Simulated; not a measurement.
Take GaCuSe$_{2}$ in the chalcopyrite structure (space group I-42d, No. 122) as the base.

```
GaCuSe2
1.0
   -2.83594     2.83594     5.63126
    2.83594    -2.83594     5.63126
    2.83594     2.83594    -5.63126
Cu Ga Se
2 2 4
Direct
  0.75000   0.25000   0.50000
  0.00000   0.00000   0.00000
  0.25000   0.75000   0.50000
  0.50000   0.50000   0.00000
  0.11880   0.12500   0.49380
  0.63120   0.62500   0.50620
  0.37500   0.88120   0.00620
  0.87500   0.36880   0.99380
```

Cartesian axes are those of the cell as printed.

Computed with PBE, no spin-orbit coupling.

Base values:

```
Property                        Result
-----------------------------  -------
Shortest interatomic distance  2.430 Å
Band gap                          zero
```

The change: uniaxial strain ε_yy = −0.81 %, all other strain components held at zero, atoms relaxed at fixed cell.

**Question.** What happens to the energy relative to the base, shortest interatomic distance and band gap?

**Answer.** The energy rises by 0.4 meV/atom; the shortest interatomic distance decreases by 0.007 Å to 2.423 Å; the band gap stays zero.

No phonon test of stability was made. All final runs are without spin polarisation. Gaps under 0.05 eV, about the width of the smearing, are given as zero. A zero or small gap of GaCuSe2 can be the functional's error rather than a property of the material.
